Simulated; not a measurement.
The starting structures come from a database of crystals and need not be the phases stable at ambient conditions.

 Where the default PAW files enter, the runs use the earlier of the program's two default sets.

Given:

```
CELL_PARAMETERS angstrom
      5.35089     0.00000     0.00000
      2.67544     4.63401     0.00000
      2.67545     1.54467     4.74148
ATOMIC_POSITIONS crystal
  Zn 0.28407 0.28407 0.14779
  Zn 0.78407 0.78407 0.64779
  Sn 0.00184 0.00184 0.99448
  Sn 0.50184 0.50184 0.49448
  O  0.60710 0.21281 0.28732
  O  0.21281 0.89277 0.28732
  O  0.89277 0.60710 0.28732
  O  0.39277 0.71281 0.78732
  O  0.10710 0.39277 0.78732
  O  0.71281 0.10710 0.78732
```

Space group of this cell: R3c. The cell is taken as given; by PBEsol its mean pressure is -7.1 GPa.

Computed with PBEsol (plane waves, PAW).

The current runs along the normal of the first two printed vectors; no spin-orbit coupling. Scaled by the factor s: all lengths (ions clamped). The meshes follow the cell: 8×8×8 and 12×12 across at s = 0.98, 8×8×8 and 12×12 across at s = 1.00, 8×8×8 and 6×6 across at s = 1.02.

```tsv
s	mean pressure (GPa)	slowest mid-gap decay constant κ (1/Å)
0.98	3.8	0.154
1.00	-7.1	0.119
1.02	-15.1	?
```

Task: Take the slope of the slowest mid-gap decay constant κ against ln s from the two given rows, extrapolate to s = 1.02, and say what the run there gives.

Result: Slope = (0.154 − 0.119) / ln 0.98 = -1.73 1/Å. The line gives 0.119 + (-1.73) × ln 1.02 = 0.085 1/Å. The run gives 0.085 1/Å, as the line does.
